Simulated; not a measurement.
The reference is Ir in the fcc (Cu type) structure (space group Fm-3m, No. 225; a = 3.831 Å; relaxed with 0.1 eV smearing). Axes: x, y, z lie along the cube axes.

The values are results of PBEsol, no spin-orbit coupling, not measurements.

For the base:

| Property | Value |
|---|---|
| Pressure | 0.0 GPa |
| Shortest interatomic distance | 2.709 Å |

It is then changed as follows: the cell is stretched by 0.50 % along z with no lateral relaxation, atoms relaxed at fixed cell.

Task: What happens to the pressure?

Result: The pressure (mean of the normal stresses, compression positive) goes from zero to -1.9 GPa.

Task: What does the calculation give for the energy relative to the base after the change?

Result: The energy goes up by 0.7 meV/atom.

Task: How does this affect the shortest interatomic distance?

Result: The shortest interatomic distance is still 2.709 Å.

The cells carry an imposed strain or load. Whether these cells are dynamically stable was not tested. All final runs are without spin polarisation.
